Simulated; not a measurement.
# Ag, response to strain

Start from Ag in the fcc (Cu type) structure (space group Fm-3m, No. 225; a = 4.104 Å; relaxed with 0.1 eV smearing). Axes: x, y, z lie along the cube axes.

Strains are applied to the cell and any free atomic positions relax; under biaxial strain the out-of-plane vector relaxes too.

Method: r2SCAN (PAW; 500 eV plane waves; spin-orbit coupling left out).

Candidates:
(a) biaxial strain −0.50 %, plane normal [001], relaxed out of plane
(b) biaxial strain −2.50 %, plane normal [001], relaxed out of plane
(c) biaxial strain −1.50 %, plane normal [001], relaxed out of plane
(d) biaxial strain −2.00 %, plane normal [001], relaxed out of plane
(e) biaxial strain −1.00 %, plane normal [001], relaxed out of plane

Q: Order them by out-of-plane strain, highest first.

A: (b) biaxial strain −2.50 %, plane normal [001], relaxed out of plane (+3.63 %), (d) biaxial strain −2.00 %, plane normal [001], relaxed out of plane (+2.91 %), (c) biaxial strain −1.50 %, plane normal [001], relaxed out of plane (+2.19 %), (e) biaxial strain −1.00 %, plane normal [001], relaxed out of plane (+1.46 %), (a) biaxial strain −0.50 %, plane normal [001], relaxed out of plane (+0.74 %)

No phonon test of stability was made.
